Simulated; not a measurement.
Ge (diamond structure), cut as [110] wire, round, centred on channel, 0.77 nm across, its surface passivated with hydrogen (8 Ge and 8 H atoms per period); geometry relaxed with PBE. The relaxation kept the symmetry of its start, so a lower minimum of less symmetry isn't excluded. The period along the axis is held at the bulk value. With PBE run with an electronic-structure code the gap on the k-mesh of the run is 1.98 eV. k-points: Γ-centred 1×1×7 mesh; occupations: Fermi-Dirac, 0.020 eV; spin polarisation not allowed. Spin-orbit coupling is left out.

### Question
What gap does HSE06 give on the same geometry and mesh?

### Answer
2.64 eV, wider by 0.67 eV.
